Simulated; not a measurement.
This concerns the energy of configuration A over configuration B. The value is E(A) − E(B).

Cell A: a slab of composition Ru10 built on Ru (hcp, P6₃/mmc) (0001), with 9 atoms on that crystal's sites, 10 atoms, hexagonal cell of 2.72 Å (6.4 Å²), symmetry P3m1, 19.2 Å thick under 16 Å of vacuum, in-plane vectors held at the crystal's; planes from bottom to top: Ru × 10; spin state with PBE: run without spin, k-point mesh 20×20×1.
```yaml
crystal:
  lattice:
    - [2.72194, 0.00000, 0.00000]
    - [1.36097, 2.35727, 0.00000]
    - [0.00000, 0.00000, 35.41817]
  atoms:
    - { symbol: Ru, position: [0.66667, 0.66667, 0.22901] }
    - { symbol: Ru, position: [0.00000, 0.00000, 0.28728] }
    - { symbol: Ru, position: [0.66667, 0.66667, 0.34805] }
    - { symbol: Ru, position: [0.00000, 0.00000, 0.40893] }
    - { symbol: Ru, position: [0.66667, 0.66667, 0.46954] }
    - { symbol: Ru, position: [0.00000, 0.00000, 0.53012] }
    - { symbol: Ru, position: [0.66667, 0.66667, 0.59072] }
    - { symbol: Ru, position: [0.00000, 0.00000, 0.65092] }
    - { symbol: Ru, position: [0.66667, 0.66667, 0.71315] }
    - { symbol: Ru, position: [0.33333, 0.33333, 0.77229] }
```

Cell B: a slab of Ru (hcp, P6₃/mmc) cut along (0001), 10 atoms, hexagonal cell of 2.72 Å (6.4 Å²), symmetry P-3m1, 19.2 Å thick under 16 Å of vacuum, in-plane vectors held at the crystal's; planes from bottom to top: Ru × 10; all atoms within 0.5 Å of the crystal's sites, so no reconstruction; spin state with PBE: run without spin, k-point mesh 20×20×1.
```yaml
crystal:
  lattice:
    - [2.72194, 0.00000, 0.00000]
    - [1.36097, 2.35727, 0.00000]
    - [0.00000, 0.00000, 35.41817]
  atoms:
    - { symbol: Ru, position: [0.66667, 0.66667, 0.22925] }
    - { symbol: Ru, position: [0.00000, 0.00000, 0.28749] }
    - { symbol: Ru, position: [0.66667, 0.66667, 0.34822] }
    - { symbol: Ru, position: [0.00000, 0.00000, 0.40915] }
    - { symbol: Ru, position: [0.66667, 0.66667, 0.46980] }
    - { symbol: Ru, position: [0.00000, 0.00000, 0.53020] }
    - { symbol: Ru, position: [0.66667, 0.66667, 0.59085] }
    - { symbol: Ru, position: [0.00000, 0.00000, 0.65178] }
    - { symbol: Ru, position: [0.66667, 0.66667, 0.71251] }
    - { symbol: Ru, position: [0.00000, 0.00000, 0.77075] }
```

Computed with an electronic-structure code (plane waves, PAW), the program's default PAW set, cutoff 420 eV, 500 eV for r2SCAN. The structures are at rest with PBE, within the held lattices; other levels are single points on them. Neutral cells; Fermi-Dirac smearing of at most 0.10 eV in the solids, energies taken to zero width. The lattices are those relaxed with PBE or held as stated, so at other levels the solids can be strained, which adds to the spread. A dispersion term (D3(BJ), or D4 for r2SCAN) was computed beside these levels and is taken off wherever the name lacks it. Nuclei at rest; no vibrational terms. The structures are the rest points that the relaxations reached, not proven lowest. Values are for these cell sizes. Cell A has symmetry P3m1 and got no random move, so less symmetric positions, which may lie lower, weren't tried.

Problem. What value does r2SCAN give?

Solution. 0.19 eV for A less B, so B lies lower.

Problem. How does the value move with the functional?

Solution. 
| Level | value (eV) | less r2SCAN |
|---|---|---|
| PBE | 0.16 | -0.03 |

The levels span only 0.03 eV, too little to tell them apart.

The program is a quantum-chemistry and plane-wave code.
